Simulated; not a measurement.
# Band edges of zincblende GaAs (F-43m) under uniaxial stress along [111]

Cell and atoms are relaxed with PBEsol to each stress (compression positive); bands and masses by r2SCAN with spin-orbit coupling, rigid bands (plane waves, PAW). Strains are changes of length against the unloaded cell.

```cif
data_AsGa
_chemical_formula_sum 'Ga1 As1'
_space_group_name_H-M_alt 'P 1'
_space_group_IT_number 1
_cell_length_a 4.00125
_cell_length_b 4.00125
_cell_length_c 4.00125
_cell_angle_alpha 60.000
_cell_angle_beta 60.000
_cell_angle_gamma 60.000
loop_
_space_group_symop_operation_xyz
  'x, y, z'
loop_
_atom_site_label
_atom_site_type_symbol
_atom_site_fract_x
_atom_site_fract_y
_atom_site_fract_z
_atom_site_occupancy
Ga1 Ga 0.00000 0.00000 0.00000 1
As1 As 0.25000 0.25000 0.25000 1
```

| stress (GPa) | strain [111] (%) | strain [1−10] (%) | gap (eV) | mean mₑ* |
|---|---|---|---|---|
| -6.00 | 5.02 | -0.77 | 0.383 | 0.044 |
| -3.60 | 2.87 | -0.48 | 0.619 | 0.051 |
| -1.20 | 0.93 | -0.17 | 0.811 | 0.057 |
| 0 | 0 | 0 | 0.891 | 0.059 |
| 1.20 | -0.91 | 0.18 | 0.898 | 0.061 |
| 3.60 | -2.71 | 0.55 | 0.845 | 0.154 |

[111] is the direction of the load; [11−2] strains as [1−10]. Masses are conductivity masses at 300 K in electron masses, harmonic means over x, y and z.

From the two loads next to zero, find the Young modulus and the ratio of transverse to axial strain.

Between -1.20 and 1.20 GPa the strain along [111] changes by -1.84 % and that along [1−10] by 0.35 %. The modulus is 2.40/0.0184 = 130 GPa and the ratio of the strains 0.19 (PBEsol, atoms relaxed).

Is the response still linear at the largest tension?

The modulus predicts 4.60 % at -6.00 GPa; the table has 5.02 %, so the crystal is softer there.

How fast does the gap move on either side of zero load?

Under tension, (0.811 − 0.891) eV over -1.20 GPa = 67 meV/GPa, or about -8.6 eV per unit strain; under compression the gap hardly moves at first, from 0.891 to 0.898 eV at 1.20 GPa, which is within the resolution of about 0.01 eV, and then falls to 0.845 eV at 3.60 GPa. No single slope holds under compression: the gap has its maximum somewhere between zero load and 3.60 GPa. Between 1.20 and 3.60 GPa the mean electron mass goes from 0.061 to 0.154, the mark of other valleys taking the electrons.

Masses are those of dilute carriers in rigid bands with one relaxation time, without polarons. Third decimals of gaps are kept for the arithmetic. Every relaxation keeps the zincblende phase (space group R3m under this load), so a transition, a distortion that breaks the symmetry or fracture can't show. The smearing differs between some rows.
